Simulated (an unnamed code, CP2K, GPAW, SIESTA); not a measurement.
Ga2HgTe4 (I-4, 7 atoms in the cell) computed with different codes at matched settings

Band-structure calculation.

```yaml
crystal:
  lattice:
    - [-3.10161, 3.10161, 5.95895]
    - [3.10161, -3.10161, 5.95895]
    - [3.10161, 3.10161, -5.95895]
  atoms:
    - { symbol: Ga, position: [0.50000, 0.50000, 0.00000] }
    - { symbol: Ga, position: [0.25000, 0.75000, 0.50000] }
    - { symbol: Hg, position: [0.00000, 0.00000, 0.00000] }
    - { symbol: Te, position: [0.60794, 0.13692, 0.02048] }
    - { symbol: Te, position: [0.86308, 0.88356, 0.47102] }
    - { symbol: Te, position: [0.11644, 0.58746, 0.97952] }
    - { symbol: Te, position: [0.41254, 0.39206, 0.52898] }
```

Shared settings, as the unnamed code writes them: kpoints.mp_grid.grid = 3 3 3; scf.occupations.method = fermi_dirac; scf.occupations.width = 0.01 eV. Potentials and cutoffs stand in the table.

```
code                                                                                                                            model  gap along the path (eV)  smallest direct gap (eV)       cutoff
------  -----------------------------------------------------------------------------------------------------------------------------  -----------------------  ------------------------  -----------
GPAW                                                                            PBEsol, GPAW PAW datasets PBEsol (made by gpaw-setup)                     0.72                      0.72       600 eV
unnamed                                                                                       PBEsol, default PAW files made with PBE                     0.68                      0.68      default
SIESTA  GGA PBEsol, numerical atomic orbitals DZP, PseudoDojo PBEsol standard norm-conserving potentials (rewritten from UPF to PSML)                     0.74                      0.74  grid 350 Ry
CP2K                                                       PBEsol, GPW, DZVP-MOLOPT-SR-GTH basis, GTH-PBE potentials (GTH_POTENTIALS)                     0.74                      0.74  grid 600 Ry
```

On the unnamed code's run: spin-orbit coupling is off.

The spread over the programs that give each value: gap along the path within 0.06 eV; smallest direct gap within 0.06 eV.

SIESTA and CP2K use small atom-centred bases, whose incompleteness enters pressures, forces and empty levels differently from a plane-wave cutoff.

The starting cell comes from a database of computed structures (which also holds hypothetical and non-ambient phases and stackings), without a prior relaxation at this level.

Left out of this page: Quantum ESPRESSO (not drawn, or without a comparable value).

Keys are those of the unnamed code.
